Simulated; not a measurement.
Base system: La2O3 (space group P-3m1, No. 164; a = 3.940 Å, c = 6.188 Å).

Structures relaxed with PBE, without spin-orbit coupling.

Base:

Simulated powder pattern, Co Kα, λ = 1.79026 Å (kinematic, ideal powder, no thermal factors, no anomalous dispersion; the 8 strongest lines at most, above 2 %, up to 2θ = 90°):

```json
[
 {"2θ (°)": "30.42", "I/Imax (%)": "29", "hkl": "(100)"},
 {"2θ (°)": "33.63", "I/Imax (%)": "28", "hkl": "(002)"},
 {"2θ (°)": "34.86", "I/Imax (%)": "100", "hkl": "(011)"},
 {"2θ (°)": "45.97", "I/Imax (%)": "27", "hkl": "(012)"},
 {"2θ (°)": "54.05", "I/Imax (%)": "33", "hkl": "(110)"},
 {"2θ (°)": "60.94", "I/Imax (%)": "27", "hkl": "(103)"},
 {"2θ (°)": "65.18", "I/Imax (%)": "26", "hkl": "(112)"},
 {"2θ (°)": "65.94", "I/Imax (%)": "17", "hkl": "(201)"}
]
```

Perturbation: Te takes the place of O on all its sites; the structure is relaxed again.

### Question
Where do the lines fall after the change?

### Answer

Simulated powder pattern, Co Kα, λ = 1.79026 Å (kinematic, ideal powder, no thermal factors, no anomalous dispersion; the 8 strongest lines at most, above 2 %, up to 2θ = 90°):

```tsv
2θ (°)	d (Å)	I/Imax (%)	hkl
23.04	4.483	17	(100)
26.42	3.917	52	(011)
34.76	2.996	100	(012)
40.47	2.588	91	(110)
45.73	2.304	31	(103)
54.39	1.959	28	(202)
69.93	1.562	27	(122)
73.60	1.494	16	(300)
```

The indices refer to each structure's own conventional cell; one index is shown for lines that coincide.

No phonon test of stability was made. As relaxed here, La2Te3 is a hypothetical phase, not in the database extracts checked.
